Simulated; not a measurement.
Input and output of a self-consistent single point for TlIn2GaSe4 (I222, 8 atoms in the cell).

Set up with HSE06 (plane waves, PAW).

```yaml
crystal:
  lattice:
    - [-3.32050, 4.06656, 4.07844]
    - [3.32050, -4.06656, 4.07844]
    - [3.32050, 4.06656, -4.07844]
  atoms:
    - { symbol: Tl, position: [0.00000, 0.00000, 0.00000] }
    - { symbol: In, position: [0.50000, 0.00000, 0.50000] }
    - { symbol: In, position: [0.00000, 0.50000, 0.50000] }
    - { symbol: Ga, position: [0.50000, 0.50000, 0.00000] }
    - { symbol: Se, position: [0.50095, 0.10358, 0.93601] }
    - { symbol: Se, position: [0.16757, 0.56494, 0.06399] }
    - { symbol: Se, position: [0.49905, 0.43506, 0.60263] }
    - { symbol: Se, position: [0.83243, 0.89642, 0.39737] }
```

Reference input (self-consistent single point, DFT, HSE06, plane waves, default PAW files made with PBE): basis.ecutwfc = 420 eV; kpoints.mp_grid.grid = 2 2 2; hamiltonian.xc = hse06; hamiltonian.pseudopotentials = {kind: paw} (the program's default PAW files); scf.occupations.method = gaussian; scf.occupations.width = 0.02 eV. This run's input differs from it in these lines:

```diff
@@ -24,2 +24,3 @@
   occupations: { method: gaussian, width: 0.02 eV }
+  algorithm: direct_min
 output:
```

Log, with long lists cut:

```
Error: scf.algorithm: direct_min / scf.convergence.dm_fallback with hamiltonian.xc: <hybrid> without scf.eigensolver.kind.support_functions — direct minimisation on plane waves has no term of exact exchange; use an LDA or a GGA, or take scf.algorithm: direct_min and scf.convergence.dm_fallback out of the deck
```

The program stopped before any SCF iteration. 

The starting cell comes from a database of computed structures (which also holds hypothetical and non-ambient phases and stackings), without a prior relaxation at this level. Its lattice was rescaled by a random factor within 2.5 % of one.

Keys are those of the program.
